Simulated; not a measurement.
Where the default PAW files enter, the runs use the earlier of the program's two default sets.

Consider the following.

```
CELL_PARAMETERS angstrom
      4.91656     0.00000     0.00000
     -2.45828     4.25787     0.00000
      0.00000     0.00000     5.43163
ATOMIC_POSITIONS crystal
  Si 0.53120 0.53120 0.33333
  Si 0.46880 0.00000 0.00000
  Si 0.00000 0.46880 0.66667
  O  0.26856 0.41310 0.54782
  O  0.58690 0.85546 0.21449
  O  0.14454 0.73144 0.88115
  O  0.85546 0.58690 0.45218
  O  0.73144 0.14454 0.78551
  O  0.41310 0.26856 0.11885
```

Space group of this cell: P3_221. The cell is taken as given.

Calculation: r2SCAN (plane waves, PAW).

The current runs along the normal of the first two printed vectors; no spin-orbit coupling. Scaled by the factor s: the length along the current (ions clamped). Meshes 12×12×6 and 12×12 across the current in all rows.

| s | mean pressure (GPa) | slowest mid-gap decay constant κ (1/Å) |
|---|---|---|
| 0.97 | 6.7 | ? |
| 1.00 | 0.1 | 0.515 |
| 1.03 | -5.6 | 0.500 |

### Question
Take the slope of the slowest mid-gap decay constant κ against ln s from the two given rows, extrapolate to s = 0.97, and say what the run there gives.

### Answer
Slope = (0.500 − 0.515) / ln 1.03 = -0.507 1/Å. The line gives 0.515 + (-0.507) × ln 0.97 = 0.530 1/Å. The run gives 0.529 1/Å, 0.001 1/Å under the line, 9 % of the predicted step.
